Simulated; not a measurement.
## MoTe2 (1×1) on WTe2 (1×1), started at antiparallel, shifted by (2/3,1/3) (WTe2 trigonal-prismatic (1H), a metastable form; MoTe2 trigonal-prismatic (1H); facing atoms over hollows or bridges; layers strained to one cell)

Values marked by level come from PBE+D3(BJ) (plane waves to 420 eV, PAW); PBE+D3(BJ) with spin-orbit coupling (plane waves to 420 eV, PAW); HSE06 (plane waves to 420 eV, PAW). Geometries and values that name no level are of the first. Values not marked SOC have no spin–orbit coupling; the runs are not spin-polarised. Its k-point mesh 9×9×1, Fermi–Dirac width 0.01 eV. HSE06 ran on meshes of its own (9×9×1); its edges and gaps are taken over the mesh and over extra points off it, mostly where PBE has its edges. A dipole correction is on.

gap between facing atomic planes: 3.39 Å
step of the vacuum level across the stack (top less bottom): +0.05 eV
in-plane strain of MoTe2 against the same sheet relaxed alone: +0.2 %
interaction energy of the frozen layers: -31.4 meV/Å²
interaction energy without the D3 term at this geometry: +6.9 meV/Å²
PBE gap over the mesh and listed points off it: 1.02 eV, direct
valence and conduction edges under the vacuum level of the lower face: 4.65 and 3.63 eV
HSE06 gap at the same geometry: 1.41 eV
PBE+SOC gap at the same geometry: 0.74 eV
valence and conduction offsets, upper less lower, from the shift of the potential inside the sheets: -0.14 and -0.16 eV
pair of offsets from the separate layers' vacuum levels: -0.19 and -0.21 eV
alignment: type II (staggered)

```yaml
crystal:
  lattice:
    - [3.51016, 0.00000, 0.00000]
    - [-1.75508, 3.03989, 0.00000]
    - [0.00000, 0.00000, 28.34000]
  atoms:
    - { symbol: Te, position: [0.66667, 0.33333, 0.31175] }
    - { symbol: W, position: [0.33333, 0.66667, 0.37611] }
    - { symbol: Te, position: [0.66667, 0.33333, 0.44035] }
    - { symbol: Te, position: [0.00000, 0.00000, 0.55999] }
    - { symbol: Mo, position: [0.33333, 0.66667, 0.62388] }
    - { symbol: Te, position: [0.00000, 0.00000, 0.68791] }
```
